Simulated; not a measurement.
A computed series for BAs: pressure series

The reference is BAs in the zinc blende structure (space group F-43m, No. 216; a = 4.732 Å).

Cell and atoms are relaxed at each pressure.

Computed with an electronic-structure code, LDA, PAW, cutoff 420 eV, no SOC.

```
variant               density  shortest interatomic distance
-----------------  ----------  -----------------------------
base               5.37 g/cm³                       204.9 pm
pressure −2 GPa    5.30 g/cm³                       205.9 pm
pressure −1 GPa             ?                              ?
pressure 0.9 GPa   5.41 g/cm³                       204.5 pm
pressure 2.1 GPa   5.45 g/cm³                       204.0 pm
pressure 4.5 GPa   5.53 g/cm³                       202.9 pm
pressure 9 GPa     5.68 g/cm³                       201.2 pm
pressure 15 GPa    5.86 g/cm³                       199.1 pm
pressure 22.5 GPa  6.06 g/cm³                       196.9 pm
pressure 30 GPa    6.25 g/cm³                       194.9 pm
```

Question: Complete the table.

Answer: 
- pressure −1 GPa, density: 5.34 g/cm³
- pressure −1 GPa, shortest interatomic distance: 205.4 pm

Load acts through the strain it causes; cell and atoms are relaxed under it. No phonon test of stability was made. No other phases were tried under pressure.
